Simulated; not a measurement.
C on the S site + 1 H (monolayer 1H WS2 host)

Level of theory: PBE, PAW (plane waves to 420 eV). Cell and caveats: 48-site cell; 3×3×1 Γ-centred k-points; start: the S site; H at the bond centre; no spin–orbit coupling; not converged in cell size.

Neighbours after relaxation, in Å: of the C atom: H 1.09, W 2.13, W 2.13, W 2.13, S 2.78; of the H atom: C 1.09, W 2.87, W 2.87, W 2.87.

The name describes the start; the neighbours show where the atoms ended.

| charge | moment (μB) | largest move off a lattice site (Å) |
|---|---|---|
| 0† | quenched | 0.48 |

† Not settled in this cell, so no level is given: charge 0: a level filled in part.

Starting moments that weren't kept: charge 0 began with 1 μB and ended with 0.0.
